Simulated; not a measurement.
Strongest site found for Cu on several surfaces, against an atom of fcc Cu.

Host crystals: rock-salt TiC, a metal or without a clear band gap; rutile TiO2, with a band gap (PBE, PBE, scalar-relativistic without spin-orbit coupling).

The numbers are results of PBE (plane waves to 420 eV, PAW), not measurements.

Counted are starts at which the adsorbate stayed whole and on top. Thin slabs; no dispersion, zero-point or thermal terms; negative values mean that Cu is bound more strongly than in fcc Cu, and positive ones more weakly, not that a free atom would be unbound. On Ta and TiO2 the Cu atoms sit only about 3 Å from their nearest copies, so Cu–Cu bonding counts there too. Cu on TiO2, with its odd electron, was started from zero magnetic moments only, and symmetry held it straight above an O atom, so stronger binding off that spot isn't ruled out.

```
surface, area an adsorbate                  bonded to  E_ads (eV)  shortest bond to the host (Å)
------------------------------------------  ---------  ----------  -----------------------------
fcc Al (111), 28 Å²                              3 Al  (withheld)                     (withheld)
bcc Ta (110), 8 Å²                               4 Ta       -0.19                           2.60
rock-salt TiC (100) (C + Ti on top), 38 Å²   C + 4 Ti  (withheld)                     (withheld)
fcc Pt (111), 27 Å²                              3 Pt        0.46                           2.50
fcc Au (111), 30 Å²                              3 Au        1.02                           2.53
rutile TiO2 (110) (O on top), 19 Å²                 O        2.00                           1.88
```

### Question
Some entries are withheld; supply them.

### Answer

- fcc Al (111), 28 Å², E_ads (eV): 0.77
- fcc Al (111), 28 Å², shortest bond to the host (Å): 2.42
- rock-salt TiC (100) (C + Ti on top), 38 Å², E_ads (eV): 1.36
- rock-salt TiC (100) (C + Ti on top), 38 Å², shortest bond to the host (Å): 1.85
